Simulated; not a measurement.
## Point defect Li interstitial in monoclinic ZrO2

All values below come from PBE, PAW (plane waves to 420 eV). Cell: 96 sites, 2×2×2; final energies on a 2×2×2 shifted mesh. Site at the start: void with 3O nearest, no. 1. Finite-size correction: monopole term and site-potential alignment. Dielectric constants: PBE linear response of the host. These values are not converged in cell size to better than tenths of an eV.  Spin–orbit coupling is left out. Each state is the lowest found from its start.

Formation energies E_f are given with the Fermi level at the valence-band maximum. Chemical conditions: O-rich (Δμ(Li) = -2.82 eV, bounded by Li2O2 (P6_3/mmc); only phases computed here count, gases as isolated molecules at 0 K); Zr-rich (Δμ(Li) = -0.20 eV, bounded by Li2O (Fm-3m); only phases computed here count, gases as isolated molecules at 0 K). Reference phases: Li: bcc Li.

The name describes the start; the neighbours show where the added atom ended.

```
charge         moment (μB)  point group  largest move off a lattice site (Å)  neighbours of the added atom at the end (Å)  image correction with alignment (eV)  E_f, O-rich (eV)  E_f, Zr-rich (eV)
------  ------------------  -----------  -----------------------------------  -------------------------------------------  ------------------------------------  ----------------  -----------------
+1      not spin-polarised           C1                                 0.12               O 1.81, O 1.82, O 1.96, O 2.12                                  0.13              0.03              -2.59
0*                quenched           C1                                 0.12               O 1.81, O 1.81, O 1.95, O 2.13                                     –                 –                  –
```

* At this level the carrier isn't localised at the defect: at charge 0 electrons occupy the conduction band. Such a state is shallow or no state of the defect, and this cell gives it no level.

Point groups are those of the whole cell at tolerances of 0.03 and 0.1 Å ("near" where only the looser one holds); none is given for unsettled states.

Starting moments that weren't kept: charge 0 began with 1 μB and ended with 0.0.

Flagged in the runs: a host whose relaxation on this sampling wasn't shown to rest, a strain field that reaches the edge of the cell.
